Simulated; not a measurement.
Base system: ZnCu$_{2}$SnSe$_{4}$ (space group I-4, No. 82; a = 5.6992 Å, c = 11.3825 Å).

All numbers come from plane-wave PAW DFT at the r2SCAN level (unnamed code 500 eV), scalar-relativistic without spin-orbit coupling.

One change was made to it. Results:

| quantity | base | after |
|---|---|---|
| c/a ratio | 1.997 | 1.979 |
| shortest interatomic distance | 2.411 Å | 2.229 Å |

### Question
Which of these changes matches the shifts?
A) Sn → Pt
B) Se → Br
C) Sn → Be

### Answer
C, Sn → Be. For comparison, the c/a ratio in the other runs: Se → Br gives 1.456; Sn → Pt gives 2.020.

No phonon test of stability was made. As relaxed here, BeZnCu2Se4, ZnCu2SnBr4 and ZnCu2PtSe4 are hypothetical phases, not in the database extracts checked. No Hubbard U is applied. All final runs are without spin polarisation. ZnCu2SnBr4 changed shape or symmetry markedly on relaxing and may have left the parent's structure type. ZnCu2PtSe4 has a high density of states at the Fermi level and may be magnetic at this level.
